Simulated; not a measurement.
We consider L1₂ (Cu3Au-type) Pd3Fe, described by r²SCANh (plane waves, PAW).

Settings: plane-wave cutoff 520 eV, 8×8×8 k mesh, Fermi–Dirac smearing 0.05 eV, spin-polarised with parallel moments, scalar-relativistic PAW data made under PBE.

The cell is scaled about its equilibrium volume:

| V (Å³/atom) | P (GPa) | moment (μB per cell of 4 atoms) |
|---|---|---|
| 13.623 | 11.27 | 4.52 |
| 14.071 | 3.95 | 4.53 |
| 14.340 | 0.19 | 4.54 |
| 14.699 | -4.15 | 4.56 |
| 15.057 | -7.89 | 4.57 |

The program is a code for electronic structure.
